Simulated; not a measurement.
**(ZnS)1/(CdS)9 wurtzite (0001) superlattice on ZnS (ZnS held in this type, which need not be the stable form)**

A (0001) superlattice of 1 layers of ZnS and 9 of CdS (both in the wurtzite type), in-plane lattice that of ZnS; the cell holds Zn1S10Cd9 (ZnS held in this type, which need not be the stable form).

Level of theory: PBE (plane waves to 420 eV, PAW). No spin–orbit coupling; PBE gaps are too small against experiment. Its k-point mesh 9×9×1, Fermi–Dirac width 0.01 eV.

| Item | Value |
|---|---|
| period | 36.10 Å |
| in-plane lattice vector | 3.845 Å |
| strain of bulk CdS held on this lattice, in plane and along the normal | -8.37 %, then +7.21 % |
| PBE gap of the superlattice over the mesh and listed points off it | 0.66 eV |

```yaml
crystal:
  lattice:
    - [3.84492, 0.00000, 0.00000]
    - [-1.92246, 3.32980, 0.00000]
    - [0.00000, 0.00000, 36.09667]
  atoms:
    - { symbol: Zn, position: [0.33333, 0.66667, 0.99854] }
    - { symbol: S, position: [0.33333, 0.66667, 0.06285] }
    - { symbol: Cd, position: [0.66667, 0.33333, 0.09465] }
    - { symbol: S, position: [0.66667, 0.33333, 0.16408] }
    - { symbol: Cd, position: [0.33333, 0.66667, 0.19606] }
    - { symbol: S, position: [0.33333, 0.66667, 0.26550] }
    - { symbol: Cd, position: [0.66667, 0.33333, 0.29747] }
    - { symbol: S, position: [0.66667, 0.33333, 0.36692] }
    - { symbol: Cd, position: [0.33333, 0.66667, 0.39889] }
    - { symbol: S, position: [0.33333, 0.66667, 0.46833] }
    - { symbol: Cd, position: [0.66667, 0.33333, 0.50031] }
    - { symbol: S, position: [0.66667, 0.33333, 0.56975] }
    - { symbol: Cd, position: [0.33333, 0.66667, 0.60173] }
    - { symbol: S, position: [0.33333, 0.66667, 0.67117] }
    - { symbol: Cd, position: [0.66667, 0.33333, 0.70315] }
    - { symbol: S, position: [0.66667, 0.33333, 0.77260] }
    - { symbol: Cd, position: [0.33333, 0.66667, 0.80457] }
    - { symbol: S, position: [0.33333, 0.66667, 0.87402] }
    - { symbol: Cd, position: [0.66667, 0.33333, 0.90606] }
    - { symbol: S, position: [0.66667, 0.33333, 0.97587] }
```
